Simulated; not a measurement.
Band offset of AlN/ZnO (10-10) on AlN by the potential line-up, from a (10-10) superlattice of 4 layers of AlN and 6 of ZnO (both in the wurtzite type), in-plane lattice that of AlN; the cell holds Al8N8Zn12O12. Offsets are the edge of ZnO less that of AlN.

Levels used, each named beside its values: PBE (plane waves to 420 eV, PAW); HSE06 (plane waves to 420 eV, PAW). Geometries and values that name no level are of the first. Scalar-relativistic, without spin–orbit coupling; PBE gaps are too small against experiment. Its k-point mesh 8×5×1, Fermi–Dirac width 0.01 eV. HSE06 ran on meshes of its own (6×4×4); its edges and gaps are taken over the mesh and over extra points off it, mostly where PBE has its edges.

```csv
quantity (eV),AlN,ZnO
valence edge over the bulk's mean potential (HSE06),2.729,2.380
conduction edge over the same (HSE06),8.110,4.811
```

In the superlattice the mean electrostatic potential energy in ZnO lies -0.061 eV against that in AlN (PBE).

### Question
Work out the offsets and the type of alignment.

### Answer
Valence: 2.380 − (2.729) + (-0.061) = -0.41 eV. Conduction: 4.811 − (8.110) + (-0.061) = -3.36 eV. The junction is type II (staggered).
